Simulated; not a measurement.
CdS: response to strain

Base system: CdS in the wurtzite structure (space group P6_3mc, No. 186; a = 4.124 Å, c = 6.708 Å). Axes: x lies along a and z along c of the hexagonal cell.

Strains are applied to the cell and any free atomic positions relax; under biaxial strain the out-of-plane vector relaxes too.

All numbers come from Kohn–Sham DFT with the PBEsol functional, run with PAW and 420 eV plane waves, no spin-orbit coupling.

Notes on the quantities. in-plane stress: mean in-plane stress (compression positive).

```tsv
case	ratio −ε⊥/ε∥	in-plane stress
biaxial strain +0.60 %, plane normal [001], relaxed out of plane	–	-0.6 GPa
biaxial strain +1.20 %, plane normal [001], relaxed out of plane	0.94	-1.1 GPa
biaxial strain +1.80 %, plane normal [001], relaxed out of plane	0.95	-1.7 GPa
biaxial strain +2.40 %, plane normal [001], relaxed out of plane	0.95	___
biaxial strain +3.00 %, plane normal [001], relaxed out of plane	0.96	-2.7 GPa
```

Q: What belongs in the blanks?

A: 
- biaxial strain +2.40 %, plane normal [001], relaxed out of plane, in-plane stress: -2.2 GPa

No phonon test of stability was made.
